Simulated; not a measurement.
**Rh, response to strain**

The reference is Rh in the fcc (Cu type) structure (space group Fm-3m, No. 225; a = 3.832 Å; relaxed with 0.1 eV smearing). Axes: x, y, z lie along the cube axes.

Strains are applied to the cell and any free atomic positions relax; under biaxial strain the out-of-plane vector relaxes too.

The values are results of Kohn–Sham DFT with the PBE functional, run with PAW and 420 eV plane waves, no spin-orbit coupling, not measurements.

Candidates:
(a) biaxial strain −1.50 %, plane normal [001], relaxed out of plane
(b) biaxial strain −2.00 %, plane normal [001], relaxed out of plane
(c) biaxial strain −1.00 %, plane normal [001], relaxed out of plane

Q: Order them by out-of-plane strain, highest first.

A: (b) biaxial strain −2.00 %, plane normal [001], relaxed out of plane (+1.80 %), (a) biaxial strain −1.50 %, plane normal [001], relaxed out of plane (+1.34 %), (c) biaxial strain −1.00 %, plane normal [001], relaxed out of plane (+0.89 %)

Stability against distortions was not tested. The final runs are not spin-polarised.
